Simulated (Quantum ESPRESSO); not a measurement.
Quantum ESPRESSO run on Cd (P1, 4 atoms in the cell): self-consistent single point.

Computed with vdW-DF2, GBRV 1.5 ultrasoft (PBE) pseudopotentials (plane waves; Quantum ESPRESSO).

```yaml
crystal:
  lattice:
    - [3.14220, 0.00000, 0.00000]
    - [-1.57110, 2.72122, 0.00000]
    - [0.00000, 0.00000, 10.11005]
  atoms:
    - { symbol: Cd, position: [0.97098, 0.96686, 0.99159] }
    - { symbol: Cd, position: [0.98761, 0.02942, 0.51191] }
    - { symbol: Cd, position: [0.36428, 0.69942, 0.25407] }
    - { symbol: Cd, position: [0.67713, 0.30430, 0.74243] }
```

Reference input (self-consistent single point, DFT, revPBE, plane waves, GBRV 1.5 ultrasoft (PBE) pseudopotentials): ecutwfc = 40 Ry; ecutrho = 200 Ry; occupations = smearing; smearing = gaussian; degauss = 0.0073499 Ry; input_dft = revpbe; potentials = {Cd: cd_pbe_v1.uspp.F.UPF}; K_POINTS = automatic 8 8 2 0 0 0; conv_thr = 1e-10 Ry. This run's input differs from it in these lines:

```diff
@@ -17,3 +17,3 @@
     degauss = 0.0073499
-    input_dft = 'revpbe'
+    input_dft = 'vdw-df2'
 /
```

Output, abridged:

```
     Self-consistent Calculation

     iteration #  1     ecut=    40.00 Ry     beta= 0.70

     negative rho (up, down):  8.304E-02 0.000E+00

     total energy              =    -462.11452248 Ry
     estimated scf accuracy    <       0.50009012 Ry

     iteration #  2     ecut=    40.00 Ry     beta= 0.70

     negative rho (up, down):  8.610E-02 0.000E+00

     total energy              =    -462.26777657 Ry
     estimated scf accuracy    <       0.26512940 Ry

     iteration #  3     ecut=    40.00 Ry     beta= 0.70

     negative rho (up, down):  8.648E-02 0.000E+00

     total energy              =    -462.28163697 Ry
     estimated scf accuracy    <       0.57168923 Ry

   [... 9 blocks of this kind left out ...]

     iteration # 13     ecut=    40.00 Ry     beta= 0.70

     negative rho (up, down):  8.771E-02 0.000E+00

     total energy              =    -462.34312787 Ry
     estimated scf accuracy    <          5.9E-09 Ry

     iteration # 14     ecut=    40.00 Ry     beta= 0.70

     negative rho (up, down):  8.771E-02 0.000E+00
     End of self-consistent calculation

     the Fermi energy is    11.7421 ev

!    total energy              =    -462.34312787 Ry
     estimated scf accuracy    <          9.0E-11 Ry
     smearing contrib. (-TS)   =      -0.00045059 Ry
     internal energy E=F+TS    =    -462.34267727 Ry

     convergence has been achieved in  14 iterations

     negative rho (up, down):  8.771E-02 0.000E+00

     Forces acting on atoms (cartesian axes, Ry/au):

     atom    1 type  1   force =     0.00148103    0.00060024    0.00862678
     atom    2 type  1   force =     0.00577626   -0.00342605   -0.02896855
     atom    3 type  1   force =    -0.00129948   -0.00055672   -0.00269663
     atom    4 type  1   force =    -0.00595782    0.00338253    0.02303841

     Total force =     0.039348     Total SCF correction =     0.000020

     negative rho (up, down):  8.771E-02 0.000E+00
          total   stress  (Ry/bohr**3)                   (kbar)     P=      101.91
   0.00060845  -0.00000067  -0.00002465           89.51       -0.10       -3.63
  -0.00000067   0.00063432   0.00002604           -0.10       93.31        3.83
  -0.00002465   0.00002604   0.00083550           -3.63        3.83      122.91

   JOB DONE.
```

The run converged in 14 iterations. Against the reference run the pressure goes from 4.25 to 10.19 GPa and the largest force goes from 0.698 to 0.765 eV/Å.

The starting cell was generated: these elements placed on a structure prototype, without a prior relaxation; it need not be a known phase or ordering of this composition. Its atoms were displaced at random from the sites of space group no. 194. With a pressure of about 10 GPa the cell is away from its equilibrium volume at this level.

Cost on one core of a shared machine: roughly 5 min.
